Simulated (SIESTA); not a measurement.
# Several settings converged on PbO₂ (rutile type, lowered to Cmm2 by one displaced atom, 6 atoms in the cell)

```
PbO2
1.0
    4.97488     0.00000     0.00000
    0.00000     4.97488     0.00000
    0.00000     0.00000     3.40017
Pb O
2 4
Direct
  0.00000   0.00000   0.01470
  0.50000   0.50000   0.50000
  0.30700   0.30700   0.00000
  0.80700   0.19300   0.50000
  0.19300   0.80700   0.50000
  0.69300   0.69300   0.00000
```

Base method: GGA PBE, numerical atomic orbitals DZP, PseudoDojo PBE standard norm-conserving potentials (rewritten from UPF to PSML) run with SIESTA 5.4.2.

Base settings: XC.functional = GGA; XC.authors = PBE; potentials = PseudoDojo PBE standard; PAO.BasisSize = DZP; PAO.EnergyShift = 0.01 Ry; MeshCutoff = 300 Ry; kgrid.MonkhorstPack = 3 3 5; OccupationFunction = FD; ElectronicTemperature = 1160.45 K; MaxSCFIterations = 150.

Core times come from one kind of shared machine, to one figure; runs under 30 s, or with a time clearly disturbed by other load, give none.

**Shifted k-point meshes**

Only quantities that move along the ladder and can be compared are tabulated.

```tsv
kgrid.MonkhorstPack	free energy less the last step's (meV/atom)	pressure (GPa)	largest difference of a force vector from the last step's (eV/Å)	core time / last (rough)
1 1 2 shifted by 0.5 0.5 0.5	-37.78	11.70	0.464	–
2 2 3 shifted by 0.5 0.5 0.5	-6.15	11.07	0.011	–
3 3 5 shifted by 0.5 0.5 0.5	2.06	11.55	0.024	–
4 4 6 shifted by 0.5 0.5 0.5	1.35	11.86	0.005	–
5 5 8 shifted by 0.5 0.5 0.5	-0.11	11.99	0.009	0.2
13 13 19 shifted by 0.5 0.5 0.5	0.00	11.82	0.000	1
```

Coarsest kgrid.MonkhorstPack that holds the forces within 0.02 eV/Å of the last step, with all finer ones: 4 4 6 shifted by 0.5 0.5 0.5; the step before is off by 0.024 eV/Å.

Coarsest kgrid.MonkhorstPack that holds the pressure within 0.5 GPa of the last step, with all finer ones: 3 3 5 shifted by 0.5 0.5 0.5; the step before is off by 0.75 GPa.

Coarsest kgrid.MonkhorstPack that holds the free energy within 0.5 meV/atom of the last step, with all finer ones: 5 5 8 shifted by 0.5 0.5 0.5, at about 0.2 of the last step's time; the step before is off by 1.4 meV/atom.

**The k-point mesh at a smearing width of 0.3 eV**

In this ladder: ElectronicTemperature = 3481.36 K.

Only quantities that move along the ladder and can be compared are tabulated.

| kgrid.MonkhorstPack | free energy less the last step's (meV/atom) | pressure (GPa) | largest difference of a force vector from the last step's (eV/Å) | core time / last (rough) |
|---|---|---|---|---|
| 3 3 4 | 0.09 | 12.65 | 0.011 | – |
| 4 4 6 | 0.73 | 12.92 | 0.002 | 0.09 |
| 6 6 9 | -0.06 | 12.95 | 0.001 | 0.1 |
| 9 9 13 | 0.00 | 12.95 | 0.000 | 0.2 |
| 13 13 19 | 0.00 | 12.95 | 0.000 | 1 |

Coarsest kgrid.MonkhorstPack that holds the pressure within 0.1 GPa of the last step, with all finer ones: 4 4 6, at about 0.09 of the last step's time; the step before is off by 0.29 GPa.

Coarsest kgrid.MonkhorstPack that holds the forces within 0.005 eV/Å of the last step, with all finer ones: 4 4 6, at about 0.09 of the last step's time; the step before is off by 0.011 eV/Å.

Coarsest kgrid.MonkhorstPack that holds the free energy within 0.5 meV/atom of the last step, with all finer ones: 6 6 9, at about 0.1 of the last step's time; the step before is off by 0.73 meV/atom.

**The width of Methfessel-Paxton smearing**

In this ladder: kgrid.MonkhorstPack = 5 5 8; OccupationFunction = MP; OccupationMPOrder = 1.

Only quantities that move along the ladder and can be compared are tabulated.

| ElectronicTemperature | free energy less the last step's (meV/atom) |
|---|---|
| 3481.36 K | 2.13 |
| 1160.45 K | 0.07 |
| 232.09 K | 0.00 |
| 116.05 K | 0.00 |

Widest ElectronicTemperature that holds the free energy within 1 meV/atom of the last step, with all finer ones: 1160.45 K; the step before is off by 2.1 meV/atom.

On the base run: the starting cell has typed, rounded lattice constants, without a prior relaxation at this level. Its lattice was rescaled by up to half a per cent. One atom was moved a little off its site on purpose. Values carry the incompleteness of an atom-centred basis. In the base run, with a pressure of about 12 GPa the cell is away from its equilibrium volume at this level. The run gives no clean gap (levels at the Fermi energy touch, overlap or are partly filled at this smearing), which alone does not show that the compound is a metal. Without a gap this mesh is coarse (it stands for a supercell whose shortest vector is 15 Å).

Left out of this page: 1 run of the series unsound by tests on forces, stress, charge or solver warnings.
